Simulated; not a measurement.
Band offsets of HgSe less CdTe at a (001) junction, both in the zinc blende type on the lattice of HgSe, with Cd as the shared cation at both interfaces, from a 6/6 superlattice relaxed at PBE. Every level ran on that geometry; hybrids on coarser meshes.

Methods: PBE (plane waves to 420 eV, PAW); HSE06 (plane waves to 420 eV, PAW); HSE06 with spin-orbit coupling (plane waves to 420 eV, PAW). Geometries and values that name no level are of the first. Values not marked SOC have no spin–orbit coupling. Its k-point mesh 7×7×1, Fermi–Dirac width 0.01 eV. HSE06 ran on meshes of its own (5×5×3, 4×4×1, 4×4×3); its edges and gaps are taken over the mesh and over extra points off it, mostly where PBE has its edges.

```csv
level,valence offset (eV),conduction offset (eV),alignment
HSE06,-0.23,–,–
HSE06+SOC,-0.33,–,–
```

Q: Why is there no PBE row?

A: HgSe has no gap in PBE, so the PBE line-up was left out. HSE06 without SOC also leaves HgSe all but gapless (0.01 eV on its mesh). That is no failure of the functionals: real zinc blende HgSe is a semimetal with inverted bands. The valence offsets above are therefore rough, and no conduction offset or alignment is given.
